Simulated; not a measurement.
Unnamed-code run on MnTlF3 (Cm, 5 atoms in the cell): self-consistent single point.

Computed with LDA (PW92), default PAW files made with PBE (plane waves; the unnamed code).

```
MnTlF3
1.0
    2.98031    -2.98012     0.00000
    2.98031     2.98012     0.00000
   -0.00185     0.00000     4.21252
Mn Tl F
1 1 3
Direct
  0.49777   0.49777   0.49996
  0.99552   0.99552   0.99068
  0.99808   0.49752   0.48642
  0.49752   0.99808   0.48642
  0.50078   0.50078   0.98767
```
Moments meant for the start (each program seeds them in its own way; μB, in the order of the atoms Mn Tl F F F): 4.0 0.0 0.0 0.0 0.0.

Reference input (self-consistent single point, DFT, LDA (PW92), plane waves, default PAW files made with PBE): basis.ecutwfc = 420 eV; kpoints.mp_grid.grid = 5 5 5; hamiltonian.xc = lda; hamiltonian.pseudopotentials = {kind: paw} (the program's default PAW files); magnetization.spin_polarized = true; scf.occupations.method = fermi_dirac; scf.occupations.width = 0.02 eV. This run's input differs from it in these lines:

Unnamed-code input:
```diff
@@ -14,3 +14,3 @@
 kpoints:
-  mp_grid: { grid: [5, 5, 5] }
+  mp_grid: { grid: [14, 14, 14], shift: [0.5, 0.5, 0.5] }
 hamiltonian:
```

Log, with long lists cut:

```
SCF iter   1: F=—  HF=-17379.144583 eV  |F-HF|=—  |Δ(HF+E_count)|=         —  Δρ=1.57e-1 (↑1.47e-1 ↓1.57e-1)  dr2=6.17e1  dr2_m=1.71e-1  M=4.042 μB ∫|m|=4.042 μB  β_m=0.30  ethr=3.10e-3  ⟨swp⟩=6.1  Hψ=182089  notcnv=0
Mixer restart at iter 1: flushing history
all-band conjugate gradients solve this SCF's bands
preconditioner: auto → Kerker (q_TF=auto, 2.542 Å⁻¹)
spin=Collinear: Kerker preconditioning applied to the charge; magnetization (m = ρ↑ − ρ↓) channel mixes plain (no charge-response kernel on spin).
   [... lines left out ...]
SCF iter  11: F=—  HF=-17370.469151 eV  |F-HF|=—  |Δ(HF+E_count)|=   1.91e-7  Δρ=1.13e-5 (↑1.13e-5 ↓9.08e-6)  dr2=2.10e-7  dr2_m=3.12e-9  M=5.000 μB ∫|m|=5.001 μB  β_m=0.78  ethr=2.79e-9  ⟨swp⟩=2.0  Hψ=72406  notcnv=0  defer=2114
SCF iter  12: F=-17370.469151 eV  HF=-17370.469151 eV  |F-HF|=2.35e-8  |Δ(HF+E_count)|=   3.69e-8  Δρ=4.47e-6 (↑4.47e-6 ↓3.98e-6)  dr2=3.39e-8  dr2_m=1.15e-9  M=5.000 μB ∫|m|=5.001 μB  ethr=2.04e-10  ⟨swp⟩=8.1  Hψ=212455  notcnv=0
SCF 1 converged in 12 iterations: F = -17370.469151 eV  dr2 = 3.39e-8
Magnetization: 5.0000 μB (27.0000 up, 22.0000 down)
Absolute magnetization: 5.0007 μB (∫|ρ↑−ρ↓|, with the PAW one-centre terms)
Spin contamination: 0.0031 ħ² per cell (⟨S²⟩ above its minimum at these occupations)
Per-site moments (μB) at R_I (Å): [(4.082123837928365, 0.8475075646432125), (0.0011086962493153738, 1.2164554048813647), (0.0832512346753449, 0.8690536566022699), (0.08325123467534652, 0.8690536566022699), (0.08241810444463009, 0.8475075646432125)]
Free energy (F): -17370.469151 eV
Internal energy: -17370.469151 eV  (E = F + TS)
E sigma→0 (E₀):  -17370.469151 eV
Fermi energy:    8.826032 eV
--- Forces (eV/Å), atoms counted from 1 ---
  atom   1  Mn    -0.00461899     0.00000000    -0.26147348
  atom   2  Tl     0.00570686     0.00000000     0.04480751
   [... lines left out ...]
  atom   5  F     -0.01047000     0.00000000     0.20176403
--- Stress (GPa, compression-positive) ---
       -3.958708       0.000000       0.020170
        0.000000      -3.959837       0.000000
        0.020170       0.000000      -3.692459
  P = ⅓ Tr σ = -3.8703 GPa (-38.703 kbar)
  The stress holds the Pulay correction. Without it, at fixed plane waves, as pw.x and ABINIT print it: P = -4.5640 GPa
```

The run converged in 12 iterations. Against the reference run the free energy hardly moves (within 1 meV/atom), the pressure stays at -3.87 GPa, the largest force moves little (0.261 to 0.262 eV/Å), the gap on the mesh goes from 1.166 to 0.761 eV and the size of the net moment stays at 1.00 μB/atom.

The starting cell comes from a database of computed structures (which also holds hypothetical and non-ambient phases and stackings), without a prior relaxation at this level. Its lattice was rescaled by up to half a per cent. One atom was moved a little off its site on purpose. Spin-orbit coupling is off. With one magnetic atom in the cell only a parallel order is possible. The unnamed code's pressure includes its estimate of the finite-basis (Pulay) stress. Without the estimate this run gives -4.56 GPa. The shifted mesh does not hold Γ, but that does no harm to the gap here: it finds a higher valence band top and a lower conduction band bottom than the reference mesh, which holds Γ, so both band edges lie elsewhere. Neither mesh holds the zone corner (½, ½, ½), and a gap read on a mesh is only an upper bound to the gap at this level.

Cost on one core of a shared machine: roughly 8 min.
